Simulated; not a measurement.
Start of a relaxation of (MgSe)6/(KF)6 rock salt (001) superlattice on KF:

```yaml
crystal:
  lattice:
    - [3.83252, 0.00000, 0.00000]
    - [0.00000, 3.83252, 0.00000]
    - [0.00000, 0.00000, 32.97900]
  atoms:
    - { symbol: Mg, position: [0.00000, 0.00000, 0.00000] }
    - { symbol: Se, position: [0.50000, 0.50000, 0.00000] }
    - { symbol: Mg, position: [0.50000, 0.50000, 0.08449] }
    - { symbol: Se, position: [0.00000, 0.00000, 0.08449] }
    - { symbol: Mg, position: [0.00000, 0.00000, 0.16899] }
    - { symbol: Se, position: [0.50000, 0.50000, 0.16899] }
    - { symbol: Mg, position: [0.50000, 0.50000, 0.25348] }
    - { symbol: Se, position: [0.00000, 0.00000, 0.25348] }
    - { symbol: Mg, position: [0.00000, 0.00000, 0.33797] }
    - { symbol: Se, position: [0.50000, 0.50000, 0.33797] }
    - { symbol: Mg, position: [0.50000, 0.50000, 0.42247] }
    - { symbol: Se, position: [0.00000, 0.00000, 0.42247] }
    - { symbol: K, position: [0.00000, 0.00000, 0.50580] }
    - { symbol: F, position: [0.50000, 0.50000, 0.50580] }
    - { symbol: K, position: [0.50000, 0.50000, 0.58797] }
    - { symbol: F, position: [0.00000, 0.00000, 0.58797] }
    - { symbol: K, position: [0.00000, 0.00000, 0.67015] }
    - { symbol: F, position: [0.50000, 0.50000, 0.67015] }
    - { symbol: K, position: [0.50000, 0.50000, 0.75232] }
    - { symbol: F, position: [0.00000, 0.00000, 0.75232] }
    - { symbol: K, position: [0.00000, 0.00000, 0.83449] }
    - { symbol: F, position: [0.50000, 0.50000, 0.83449] }
    - { symbol: K, position: [0.50000, 0.50000, 0.91667] }
    - { symbol: F, position: [0.00000, 0.00000, 0.91667] }
```

Calculation: PBE (plane waves to 420 eV, PAW). No spin–orbit coupling. Its k-point mesh 6×6×1, Fermi–Dirac width 0.01 eV.

Held fixed: cell quantities a, b, angles; free forces relaxed under 0.02 eV/Å.

Task: What does it relax into, and how much energy is released?

Result: The energy falls by 0.420 eV, and the end has space group P4/nmm, which the start had and the run cannot lower.

```yaml
crystal:
  lattice:
    - [3.83252, 0.00000, 0.00000]
    - [0.00000, 3.83252, 0.00000]
    - [0.00000, 0.00000, 33.66309]
  atoms:
    - { symbol: Mg, position: [0.00000, 0.00000, 0.00658] }
    - { symbol: Se, position: [0.50000, 0.50000, 0.00479] }
    - { symbol: Mg, position: [0.50000, 0.50000, 0.08655] }
    - { symbol: Se, position: [0.00000, 0.00000, 0.08772] }
    - { symbol: Mg, position: [0.00000, 0.00000, 0.17041] }
    - { symbol: Se, position: [0.50000, 0.50000, 0.16975] }
    - { symbol: Mg, position: [0.50000, 0.50000, 0.25206] }
    - { symbol: Se, position: [0.00000, 0.00000, 0.25272] }
    - { symbol: Mg, position: [0.00000, 0.00000, 0.33591] }
    - { symbol: Se, position: [0.50000, 0.50000, 0.33475] }
    - { symbol: Mg, position: [0.50000, 0.50000, 0.41589] }
    - { symbol: Se, position: [0.00000, 0.00000, 0.41767] }
    - { symbol: K, position: [0.00000, 0.00000, 0.51158] }
    - { symbol: F, position: [0.50000, 0.50000, 0.50762] }
    - { symbol: K, position: [0.50000, 0.50000, 0.59016] }
    - { symbol: F, position: [0.00000, 0.00000, 0.59114] }
    - { symbol: K, position: [0.00000, 0.00000, 0.67112] }
    - { symbol: F, position: [0.50000, 0.50000, 0.67077] }
    - { symbol: K, position: [0.50000, 0.50000, 0.75135] }
    - { symbol: F, position: [0.00000, 0.00000, 0.75169] }
    - { symbol: K, position: [0.00000, 0.00000, 0.83230] }
    - { symbol: F, position: [0.50000, 0.50000, 0.83133] }
    - { symbol: K, position: [0.50000, 0.50000, 0.91089] }
    - { symbol: F, position: [0.00000, 0.00000, 0.91485] }
```
